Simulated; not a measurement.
Start of a relaxation of (ZnS)6/(ZnSe)6 zinc blende (001) superlattice on ZnSe +1.0%:

```yaml
crystal:
  lattice:
    - [4.09451, 0.00000, 0.00000]
    - [0.00000, 4.09451, 0.00000]
    - [0.00000, 0.00000, 32.67524]
  atoms:
    - { symbol: Zn, position: [0.00000, 0.00000, 0.00000] }
    - { symbol: S, position: [0.50000, 0.00000, 0.03978] }
    - { symbol: Zn, position: [0.50000, 0.50000, 0.07957] }
    - { symbol: S, position: [0.00000, 0.50000, 0.11935] }
    - { symbol: Zn, position: [0.00000, 0.00000, 0.15913] }
    - { symbol: S, position: [0.50000, 0.00000, 0.19892] }
    - { symbol: Zn, position: [0.50000, 0.50000, 0.23870] }
    - { symbol: S, position: [0.00000, 0.50000, 0.27848] }
    - { symbol: Zn, position: [0.00000, 0.00000, 0.31827] }
    - { symbol: S, position: [0.50000, 0.00000, 0.35805] }
    - { symbol: Zn, position: [0.50000, 0.50000, 0.39783] }
    - { symbol: S, position: [0.00000, 0.50000, 0.43762] }
    - { symbol: Zn, position: [0.00000, 0.00000, 0.47740] }
    - { symbol: Se, position: [0.50000, 0.00000, 0.52095] }
    - { symbol: Zn, position: [0.50000, 0.50000, 0.56450] }
    - { symbol: Se, position: [0.00000, 0.50000, 0.60805] }
    - { symbol: Zn, position: [0.00000, 0.00000, 0.65160] }
    - { symbol: Se, position: [0.50000, 0.00000, 0.69515] }
    - { symbol: Zn, position: [0.50000, 0.50000, 0.73870] }
    - { symbol: Se, position: [0.00000, 0.50000, 0.78225] }
    - { symbol: Zn, position: [0.00000, 0.00000, 0.82580] }
    - { symbol: Se, position: [0.50000, 0.00000, 0.86935] }
    - { symbol: Zn, position: [0.50000, 0.50000, 0.91290] }
    - { symbol: Se, position: [0.00000, 0.50000, 0.95645] }
```

Level of theory: PBE (plane waves to 420 eV, PAW). Scalar-relativistic, without spin–orbit coupling. Its k-point mesh 6×6×1, Fermi–Dirac width 0.01 eV.

Held fixed: cell quantities a, b, angles; free forces relaxed under 0.02 eV/Å.

**Question.** What does it relax into, and how much energy is released?

**Answer.** The energy falls by 0.059 eV, and the end has space group P-4m2, which the start had and the run cannot lower.

```yaml
crystal:
  lattice:
    - [4.09451, 0.00000, 0.00000]
    - [0.00000, 4.09451, 0.00000]
    - [0.00000, 0.00000, 32.06868]
  atoms:
    - { symbol: Zn, position: [0.00000, 0.00000, 0.00345] }
    - { symbol: S, position: [0.50000, 0.00000, 0.04283] }
    - { symbol: Zn, position: [0.50000, 0.50000, 0.08207] }
    - { symbol: S, position: [0.00000, 0.50000, 0.12122] }
    - { symbol: Zn, position: [0.00000, 0.00000, 0.16038] }
    - { symbol: S, position: [0.50000, 0.00000, 0.19954] }
    - { symbol: Zn, position: [0.50000, 0.50000, 0.23870] }
    - { symbol: S, position: [0.00000, 0.50000, 0.27786] }
    - { symbol: Zn, position: [0.00000, 0.00000, 0.31702] }
    - { symbol: S, position: [0.50000, 0.00000, 0.35618] }
    - { symbol: Zn, position: [0.50000, 0.50000, 0.39533] }
    - { symbol: S, position: [0.00000, 0.50000, 0.43457] }
    - { symbol: Zn, position: [0.00000, 0.00000, 0.47395] }
    - { symbol: Se, position: [0.50000, 0.00000, 0.51799] }
    - { symbol: Zn, position: [0.50000, 0.50000, 0.56205] }
    - { symbol: Se, position: [0.00000, 0.50000, 0.60622] }
    - { symbol: Zn, position: [0.00000, 0.00000, 0.65038] }
    - { symbol: Se, position: [0.50000, 0.00000, 0.69454] }
    - { symbol: Zn, position: [0.50000, 0.50000, 0.73870] }
    - { symbol: Se, position: [0.00000, 0.50000, 0.78286] }
    - { symbol: Zn, position: [0.00000, 0.00000, 0.82702] }
    - { symbol: Se, position: [0.50000, 0.00000, 0.87118] }
    - { symbol: Zn, position: [0.50000, 0.50000, 0.91535] }
    - { symbol: Se, position: [0.00000, 0.50000, 0.95941] }
```
